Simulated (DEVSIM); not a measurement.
Structure: W/ZrO2/SiO2/p-Si capacitor, at 300 K.

```tsv
layer (left to right)	material	thickness (nm)	Na (cm⁻³)
1	ZrO2	16.0	-
2	SiO2	0.530	-
3	Si	17000	1.2e15
```

Metal gate on the left, work function 4.6 eV. Fixed charge at the semiconductor interface -4.4e10 cm⁻² (in units of +e); no interface traps.

Constants are typed, rounded textbook-type inputs, not results; the design itself was drawn at random and stands for no fabricated device. Values at 300 K; Nc and Nv go as T^1.5, mobilities as T to minus their exponent, the gap by Varshni's rule with the affinity fixed.

```
parameter         ZrO2  SiO2        Si
----------------  ----  ----  --------
gap (eV)           5.7     9     1.124
affinity (eV)      2.6   0.9      4.05
permittivity        25   3.9      11.7
Nc (cm⁻³)            -     -   2.86e19
Nv (cm⁻³)            -     -    3.1e19
Varshni α (eV/K)     -     -  0.000473
Varshni β (K)        -     -       636
```

DEVSIM, 1D Poisson equation in equilibrium, Boltzmann statistics, complete ionisation; no quantum confinement or tunnelling. Metal contacts follow the ideal Schottky-Mott rule: no Fermi-level pinning, no interface dipoles.

Base results: capacitance of the dielectric stack (μF/cm²) 1.14; minimum of the low-frequency capacitance (μF/cm²) 0.0146; flat-band voltage (V) -0.31; threshold voltage (band bending 2φF) (V) 0.31.

What follows from this one change: ZrO2 thickness 0.016 → 0.0064 μm?

capacitance of the dielectric stack 1.14 → 2.26 μF/cm²; minimum of the low-frequency capacitance little changed (0.0147 μF/cm²); flat-band voltage little changed (-0.31 V); threshold voltage (band bending 2φF) little changed (0.30 V).

What follows from this one change: temperature 300 → 500 K?

capacitance of the dielectric stack little changed (1.14 μF/cm²); minimum of the low-frequency capacitance 0.0146 → 0.0535 μF/cm²; flat-band voltage -0.31 → -0.04 V; threshold voltage (band bending 2φF) 0.31 → 0.10 V.

What follows from this one change: interface trap density 0 → 3e+11 cm^-2 eV^-1?

capacitance of the dielectric stack little changed (1.14 μF/cm²); minimum of the low-frequency capacitance 0.0146 → 0.0596 μF/cm²; flat-band voltage -0.31 → -0.33 V; threshold voltage (band bending 2φF) little changed (0.31 V).
